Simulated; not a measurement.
Cl on the 1x1 (001) (indexed on the two-atom tetragonal cell) surface of TiAl (cut with top plane Al), one in a 2x2 cell, energies for each (31.9 Å²). Energies are against ½ Cl2(g), without zero-point or thermal terms; each row is named by its start.

Computed with PBE (plane waves to 420 eV, PAW).

Problem. Which of these two sites binds Cl more strongly? (The fourfold hollow is not compared here.)
A) bridge Al-Al (span 2.8 Å)
B) top Al

Solution. A, bridge Al-Al (span 2.8 Å). Adsorption energies: bridge Al-Al (span 2.8 Å) -2.56 eV; top Al -2.50 eV.
